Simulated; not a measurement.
A 32-atom cell of (Ga,In)As started in the zinc blende structure, site fractions Ga 0.375, In 0.625, short-range order -0.07 among the nearest mixed sites of the first mixed sublattice (0 is random, a negative value favours unlike neighbours), space group P1 at the end. The mixed sublattice has 16 sites.

The mixing enthalpy is taken against the end members in the zinc blende type, relaxed in the same cell and mesh.

These are PBE (plane waves to 420 eV, PAW) values and carry that method's errors. Scalar-relativistic, without spin–orbit coupling; PBE gaps are too small against experiment. Its k-point mesh 3×3×3, Fermi–Dirac width 0.01 eV.

```tsv
cell	energy at zero smearing (eV)
GaAs	-138237.745
InAs	-167271.493
Ga3In5As8	-156383.391
```

Problem. Work out the mixing enthalpy per mixed site and the interaction parameter Ω of a regular solution.

Solution. With x = 10/16 of the second end member, ΔH = [-156383.391 − 6/16 × (-138237.745) − 10/16 × (-167271.493)] / 16 = 27.9 meV against the separate end members. Ω = ΔH / x(1 − x) = 119 meV, which puts the top of the miscibility gap of this model at Ω / 2k = 690 K.
